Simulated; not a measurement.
Consider a periodic stack without vacuum, rock-salt MgO (1 1 0) on zinc-blende InAs (0 0 1) (film strained to the substrate, started from cuts of the bulks and a machine-learned relaxation): substrate slab As10In12, film Mg24O24, surface cells [[-2, 0], [-1, -1]] and [[0, 3], [-1, 0]], film strained by -3.1 and +2.8 %, outermost planes In/In and MgO/MgO as cut, which need not be the usual terminations and can put a slab off its formula. Its start:

```yaml
crystal:
  lattice:
    - [8.74784, -0.00028, 0.02591]
    - [-0.00010, 4.37322, 0.07927]
    - [-1.00243, 2.38342, 30.30169]
  atoms:
    - { symbol: As, position: [0.52136, 0.42739, 0.07726] }
    - { symbol: As, position: [0.99023, 0.42799, 0.07727] }
    - { symbol: As, position: [0.52858, 0.31231, 0.28314] }
    - { symbol: As, position: [0.02774, 0.32111, 0.28228] }
    - { symbol: As, position: [0.26733, 0.88540, 0.18077] }
    - { symbol: As, position: [0.76687, 0.88338, 0.18049] }
    - { symbol: As, position: [0.54973, 0.18284, 0.48563] }
    - { symbol: As, position: [0.04919, 0.08572, 0.49169] }
    - { symbol: As, position: [0.28822, 0.72618, 0.38445] }
    - { symbol: As, position: [0.79204, 0.77004, 0.38561] }
    - { symbol: In, position: [0.51042, 0.89035, 0.12980] }
    - { symbol: In, position: [0.01306, 0.89081, 0.12978] }
    - { symbol: In, position: [0.74959, 0.68529, 0.02461] }
    - { symbol: In, position: [0.25195, 0.56349, 0.03875] }
    - { symbol: In, position: [0.53628, 0.77768, 0.33445] }
    - { symbol: In, position: [0.03315, 0.78799, 0.33329] }
    - { symbol: In, position: [0.77197, 0.34994, 0.23156] }
    - { symbol: In, position: [0.27352, 0.35280, 0.23189] }
    - { symbol: In, position: [0.52206, 0.63151, 0.53859] }
    - { symbol: In, position: [0.16542, 0.52556, 0.53771] }
    - { symbol: In, position: [0.80088, 0.23951, 0.43743] }
    - { symbol: In, position: [0.28726, 0.18715, 0.43588] }
    - { symbol: Mg, position: [0.87929, 0.28578, 0.66530] }
    - { symbol: Mg, position: [0.21408, 0.28248, 0.66602] }
    - { symbol: Mg, position: [0.54598, 0.27806, 0.66618] }
    - { symbol: Mg, position: [0.04340, 0.81859, 0.62240] }
    - { symbol: Mg, position: [0.37635, 0.80307, 0.62124] }
    - { symbol: Mg, position: [0.70366, 0.81014, 0.62152] }
    - { symbol: Mg, position: [0.55651, 0.21549, 0.76665] }
    - { symbol: Mg, position: [0.88969, 0.21543, 0.76643] }
    - { symbol: Mg, position: [0.22314, 0.21524, 0.76683] }
    - { symbol: Mg, position: [0.71802, 0.74731, 0.71799] }
    - { symbol: Mg, position: [0.05165, 0.74767, 0.71820] }
    - { symbol: Mg, position: [0.38508, 0.74718, 0.71823] }
    - { symbol: Mg, position: [0.23324, 0.15080, 0.86600] }
    - { symbol: Mg, position: [0.56715, 0.15146, 0.86534] }
    - { symbol: Mg, position: [0.89931, 0.15147, 0.86531] }
    - { symbol: Mg, position: [0.39481, 0.68231, 0.81705] }
    - { symbol: Mg, position: [0.72821, 0.68286, 0.81645] }
    - { symbol: Mg, position: [0.06170, 0.68231, 0.81702] }
    - { symbol: Mg, position: [0.90485, 0.10524, 0.96302] }
    - { symbol: Mg, position: [0.24319, 0.08940, 0.96243] }
    - { symbol: Mg, position: [0.58159, 0.10570, 0.96299] }
    - { symbol: Mg, position: [0.06861, 0.61949, 0.91742] }
    - { symbol: Mg, position: [0.40831, 0.61974, 0.91738] }
    - { symbol: Mg, position: [0.73836, 0.62308, 0.91551] }
    - { symbol: O, position: [0.04357, 0.33304, 0.61883] }
    - { symbol: O, position: [0.37447, 0.30920, 0.62143] }
    - { symbol: O, position: [0.70821, 0.31726, 0.62074] }
    - { symbol: O, position: [0.87985, 0.79063, 0.66724] }
    - { symbol: O, position: [0.21257, 0.78757, 0.66828] }
    - { symbol: O, position: [0.54599, 0.78312, 0.66889] }
    - { symbol: O, position: [0.71863, 0.25104, 0.71838] }
    - { symbol: O, position: [0.05132, 0.25183, 0.71808] }
    - { symbol: O, position: [0.38432, 0.25013, 0.71899] }
    - { symbol: O, position: [0.55633, 0.71728, 0.76777] }
    - { symbol: O, position: [0.89025, 0.71770, 0.76740] }
    - { symbol: O, position: [0.22286, 0.71720, 0.76806] }
    - { symbol: O, position: [0.39432, 0.18407, 0.81784] }
    - { symbol: O, position: [0.72837, 0.18465, 0.81688] }
    - { symbol: O, position: [0.06208, 0.18420, 0.81764] }
    - { symbol: O, position: [0.23337, 0.65069, 0.86793] }
    - { symbol: O, position: [0.56578, 0.65226, 0.86617] }
    - { symbol: O, position: [0.90086, 0.65232, 0.86608] }
    - { symbol: O, position: [0.07179, 0.11611, 0.91791] }
    - { symbol: O, position: [0.40532, 0.11603, 0.91793] }
    - { symbol: O, position: [0.73830, 0.11988, 0.91475] }
    - { symbol: O, position: [0.90649, 0.58033, 0.96327] }
    - { symbol: O, position: [0.24351, 0.57926, 0.96517] }
    - { symbol: O, position: [0.58016, 0.58021, 0.96328] }
```

The start was prepared with a machine-learned potential and 14 earlier steps of this PBE relaxation, and the result is one local minimum, with the in-plane cell held and forces under 0.04 eV/Å; the film can end far from its bulk form.

The numbers are results of PBE (plane waves to 420 eV, PAW), not measurements. No spin–orbit coupling; PBE gaps are too small against experiment. Its k-point mesh 3×5×1, Fermi–Dirac width 0.05 eV.

**Question.** Predict the relaxed interface.

**Answer.** period: 29.49 Å
gaps between the outermost planes at the two interfaces: 1.75 and 1.92 Å
In–Mg contacts across the interfaces within 1.22 times the sum of covalent radii: 12, mean 3.19 Å
In–O contacts across the interfaces within 1.22 times the sum of covalent radii: 6, mean 2.39 Å
As–Mg contacts across the interfaces within 1.22 times the sum of covalent radii: 1, mean 3.01 Å
spin-polarised check at this geometry: the starting moment is not kept (0.12 μB per cell is left), energy change 0.00 eV
slope of the mean potential energy in the substrate: -7.4 MV/cm × e
